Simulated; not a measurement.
AlB2-type AlB₂, treated with r²SCAN (plane waves, PAW).

Numerical settings: plane-wave cutoff 600 eV, 18×18×12 k mesh (along the axes of the cell as run), Fermi–Dirac smearing 0.1 eV, finite displacements, scalar-relativistic PAW data made under PBE.

The cell has the measured lattice parameters. Conventional cell: a = 3.0062 Å, b = 3.0062 Å, c = 3.2548 Å, α = 90.00°, β = 90.00°, γ = 120.00°.

Harmonic phonon frequencies (cm⁻¹; i marks an imaginary mode):

| q point | frequencies |
|---|---|
| Γ | 0 0 0 298 298 428 508 972 972 |
| M | 206 210 330 379 399 473 822 829 892 |
| A | 171 171 184 184 439 462 530 999 999 |

No imaginary mode appears at these points.

Note: the cell isn't this level's own, so it is under some stress, which shifts stiffness and frequencies.

The program is a quantum-chemistry and plane-wave code.
